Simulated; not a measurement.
Abridged output:

```
Pseudopotential: Sn, paw, valence charge 14
Pseudopotential: S, paw, valence charge 6
Crystal: 4 atoms, lattice volume = 97.707 Å³
Basis set: ecut = 500 eV, 2497 PW (Γ), exchange–correlation on 120×180×180 points (64 copies of the dense FFT grid, shifted against one another)
Bands: 24, of which v1, the nominal top of the filled ones, is band 20 counted from 1 (19 counted from 0)
Symmetry: 4 space group operations
k-points: 105 of 512 (time reversal used)
Functional: x = r2scan, c = r2scan + rvv10(b = 11.95, C = 0.0093); τ floored in thin density (d = 2e-4 eV/Å³)
SCF iter   1: F=—  HF=-13885.821649 eV  |F-HF|=—  |Δ(HF+E_count)|=         —  Δρ=5.60e-3  dr2=2.95e-2  dr2_τ=8.68e-3  ethr=1.77e-3  ⟨swp⟩=6.5  Hψ=12405  notcnv=0
SCF iter   2: F=—  HF=-13885.849485 eV  |F-HF|=—  |Δ(HF+E_count)|=   2.78e-2  Δρ=2.71e-3  dr2=5.77e-3  dr2_τ=2.79e-4  ethr=7.38e-5  ⟨swp⟩=3.0  Hψ=5880  notcnv=0
SCF 1 converged in 8 iterations: F = -13885.849940 eV  dr2 = 3.46e-10
SCF converged after 8 iterations
Free energy (F): -13885.849940 eV
Internal energy: -13885.849909 eV  (E = F + TS)
E sigma→0 (E₀):  -13885.849925 eV
Entropy (-TS):   -0.000031 eV (-0.008 meV/atom)
Fermi energy:    8.452379 eV
--- Forces (eV/Å), atoms counted from 1 ---
  atom   1  Sn    -0.00000000     0.00027378    -0.00285686
  atom   2  S      0.00000000    -0.00179070     0.00285500
  atom   3  S      0.00000000     0.00179070     0.00285500
  atom   4  Sn     0.00000000    -0.00027378    -0.00285686
--- Stress (GPa, compression-positive) ---
        0.007071       0.000000       0.000000
        0.000000       0.004577       0.000000
        0.000000       0.000000      -0.000197
  P = ⅓ Tr σ = 0.0038 GPa (0.038 kbar)
```

Question: What was computed, and what are the main results?

Answer: SnS, 4 atoms in the cell, with r2SCAN+rVV10, spin-orbit coupling left out. The last SCF converged to F = -13885.849940 eV, or -3471.4625 eV per atom, at a pressure of 0.00 GPa. The total energy compares only with runs of the same code, potentials and settings.

No phonon test of stability was made. The cell was made from SnS in the GeS type structure (space group Pnma, No. 62; layered, stacked along the Cartesian x axis) by this change: the layers are restacked (one layer a cell, next layer shifted by [0, 1/2], start Ama2; a/√3 is a third of the long diagonal of a hexagonal layer's cell, and shifts in brackets are in units of the in-plane vectors) and relaxed.
